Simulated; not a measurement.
Start from WSe$_{2}$ in the 2H-MoS2 type structure (space group P6_3/mmc, No. 194; a = 3.2305 Å, c = 12.4113 Å).

Perturbation: the layers are restacked (one layer a cell, next layer shifted by [0, 0], start P-6m2, shifts in units of the in-plane vectors) and relaxed.

Levels (PAW): PBEsol-D3(BJ) (420 eV, without spin-orbit coupling); r2SCAN (500 eV, scalar-relativistic without spin-orbit coupling); HSE06 (420 eV, no spin-orbit coupling); PBEsol+SOC (420 eV, noncollinear with spin-orbit coupling).

One geometry, relaxed with PBEsol-D3(BJ), under each level:

Notes on the quantities. electron mass: principal values; hole mass: principal values.

| level | band gap | electron mass | hole mass |
|---|---|---|---|
| PBEsol-D3(BJ) | 1.13 eV | – | – |
| r2SCAN | 1.29 eV | 0.43, 0.47, 0.59 mₑ | 0.65, 1.5, 1.5 mₑ |
| HSE06 | 1.67 eV | – | – |
| PBEsol+SOC | 0.82 eV | 0.42, 0.43, 0.56 mₑ | 0.37, 0.37, 1.3 mₑ |

Higher levels are single points at the geometry relaxed with the first level. The hybrid gap comes from the SCF mesh plus the semilocal run's edge points and a few special points and is an upper bound. The spin-orbit shifts are approximate. Spin-orbit coupling is missing from the scalar runs, and it is large for W. Effective masses come from finite differences of ±0.01 Å⁻¹. No symmetry-breaking start was tried, so stability is untested.
